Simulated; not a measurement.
The reference is CsPbF$_{3}$ in the cubic perovskite structure (space group Pm-3m, No. 221; a = 4.814 Å). Axes: x, y, z lie along the cube axes.

It is then changed as follows: tensile biaxial strain of 0.86 % in the plane normal to [001], as in epitaxy on a mismatched substrate; the out-of-plane cell vector and the atoms relax.

Levels (PAW): PBEsol (420 eV, no spin-orbit coupling); PBEsol+SOC (420 eV, noncollinear with spin-orbit coupling).

The geometry is relaxed with PBEsol.

- PBEsol pressure = -5.7 kbar
- PBEsol band gap = 2.66 eV

Q: What does PBEsol+SOC give at this geometry for the pressure, electron mass and band gap?

A: The pressure shrinks by 1.08 kbar (-5.7 kbar → -6.7 kbar); the electron mass comes out as 0.34 mₑ (at A); the band gap drops by 1.074 eV to 1.58 eV.

Single points use the geometry relaxed with PBEsol. Differences between runs with and without spin-orbit coupling are approximate. Spin-orbit coupling, missing from the scalar runs, can matter with Pb. Masses are band curvatures over ±0.01 Å⁻¹ around the edge. Stability against distortions was not tested. Many cubic perovskites are stable only at high temperature; tilts and polar distortions were not tested.
